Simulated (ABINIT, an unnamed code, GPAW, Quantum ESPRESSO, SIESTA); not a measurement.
One structure in several programs: Hf2HC (R-3m, 4 atoms in the cell)

Self-consistent single point.

```
Hf2HC
1.0
    1.64565     0.95011     5.17841
   -1.64565     0.95011     5.17841
    0.00000    -1.90023     5.17841
Hf H C
2 1 1
Direct
  0.75545   0.75545   0.75545
  0.24455   0.24455   0.24455
  0.00000   0.00000   0.00000
  0.50000   0.50000   0.50000
```

Shared settings, as the unnamed code writes them: kpoints.mp_grid.grid = 3 3 3; scf.occupations.method = gaussian; scf.occupations.width = 0.1 eV. Potentials and cutoffs stand in the table.

```
code                                                                                                                                      model  pressure (GPa)  largest force (eV/Å)       cutoff
----------------  -----------------------------------------------------------------------------------------------------------------------------  --------------  --------------------  -----------
unnamed                                                                                                         PBEsol, PAW files made with PBE           -2.22                 0.790       420 eV
Quantum ESPRESSO                                                                           PBEsol, GBRV 1.5 ultrasoft (PBESOL) pseudopotentials           -2.44                 0.789        40 Ry
SIESTA            GGA PBEsol, numerical atomic orbitals DZP, PseudoDojo PBEsol standard norm-conserving potentials (rewritten from UPF to PSML)           -3.27                 0.972  grid 300 Ry
GPAW                                                                                      PBEsol, GPAW PAW datasets PBEsol (made by gpaw-setup)               –                 0.867       900 eV
ABINIT                                                           PBEsol, norm-conserving pseudopotentials (PseudoDojo nc-sr-04 PBEsol standard)           -1.89                 0.768      1116 eV
```

A dash marks a value that a program does not give, or that is left out as unsure.

On the unnamed code's run: spin-orbit coupling is off.

The spread over the programs that give each value: pressure within 1.38 GPa; largest force within 0.204 eV/Å.

SIESTA uses small atom-centred bases, whose incompleteness enters pressures, forces and empty levels differently from a plane-wave cutoff. The unnamed code's pressure is given at a fixed set of plane waves, as the other plane-wave codes print theirs; with its correction for the finite basis it is -2.07 GPa. The pressure of GPAW is left out: its cutoff lies under the one at which its stress was checked. In the pressure, SIESTA (by 1.04) lies more than 1 GPa from the median of the plane-wave programs. In the force vectors, SIESTA (by 0.183) lies more than 0.08 eV/Å from the median of the plane-wave programs.

On the base mesh (11 11 11) the same programs gave: the unnamed code pressure -2.91 GPa; Quantum ESPRESSO pressure -3.16 GPa; ABINIT pressure -2.58 GPa; SIESTA pressure -3.89 GPa.

The largest force there is only 0.039 eV/Å in Quantum ESPRESSO and 0.058 eV/Å in ABINIT, so the large forces in the table come almost wholly from the coarse 3 3 3 mesh, not from the structure. The pressures shift with the mesh too: the table compares the programs at equal settings and doesn't give converged values.

The starting cell comes from a database of computed structures (which also holds hypothetical and non-ambient phases and stackings), without a prior relaxation at this level.

Left out of this page: FLEUR (not drawn, or without a comparable value).

Keys are those of the unnamed code.
